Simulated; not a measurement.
# Effect of uniaxial strain ε_zz = −3.00 % on YN

The parent structure is YN in the rock salt structure (space group Fm-3m, No. 225; a = 4.8198 Å). Axes: x, y, z lie along the cube axes.

One thing is altered: uniaxial strain ε_zz = −3.00 %, all other strain components held at zero, atoms relaxed at fixed cell.

All numbers come from an electronic-structure code, LDA, PAW, cutoff 420 eV, spin-orbit coupling left out. Settings: 12×12×12 k-points, 0.05 eV Fermi–Dirac smearing.

```json
[
 {"quantity": "space group", "base": "Fm-3m (No. 225)", "changed": "I4/mmm (No. 139)", "shift": "–"},
 {"quantity": "shortest interatomic distance", "base": "2.410 Å", "changed": "2.338 Å", "shift": "-0.072 Å"},
 {"quantity": "energy relative to the base (free energy F)", "base": "0 meV/atom", "changed": "+17 meV/atom", "shift": "+17 meV/atom"},
 {"quantity": "band gap", "base": "zero", "changed": "zero", "shift": "–"},
 {"quantity": "stress (xx, yy, zz, yz, xz, xy; compression positive) (rough)", "base": "–", "changed": "(2.7, 2.7, 13.5, 0.0, 0.0, 0.0) GPa", "shift": "–"}
]
```

Final structure:

```xyz
2
Lattice="0.0000 2.4099 2.3376 2.4099 0.0000 2.3376 2.4099 2.4099 0.0000" Properties=species:S:1:pos:R:3 pbc="T T T"
Y      0.0000     0.0000     0.0000
N      2.4099     2.4099     2.3376
```

The mesh was chosen for an insulator and is coarse for the gapless case. Without a gap, meshes like the base's 12×12×12 leave anisotropic stresses uncertain by several tenths of a GPa, and small strain energies with them. No phonon test of stability was made. The final runs are not spin-polarised. Gaps under 0.05 eV, about the width of the smearing, are given as zero. A zero or small gap of YN can be the functional's error rather than a property of the material.
